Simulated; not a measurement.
The reference is VN in the rock salt structure (space group Fm-3m, No. 225; a = 4.119 Å; ferromagnetic; relaxed with 0.1 eV smearing). Axes: x, y, z lie along the cube axes.

Computed with an electronic-structure code, r2SCAN, PAW, cutoff 500 eV, scalar-relativistic without spin-orbit coupling, earlier PAW set.

Before the change:

Largest site moment: 0.67 μB

Modification: a pure shear with ε_yz = ε_zy = 0.0335; the atoms relax in the strained cell.

**Question.** How does this affect the largest site moment?

**Answer.** The largest site moment goes up by 0.08 μB to 0.75 μB.

**Question.** Predict the new stress.

**Answer.** The stress (xx, yy, zz, yz, xz, xy; compression positive) is (-1.0, 2.7, 2.7, -5.5, 0.0, 0.0) GPa.

The magnetic state is the one reached from the starting moments; the real material's order can differ, and small cells can't hold many antiferromagnetic ones. Stability against distortions was not tested. Starting moments died away, wholly or in part, for the base; another magnetic solution may exist.
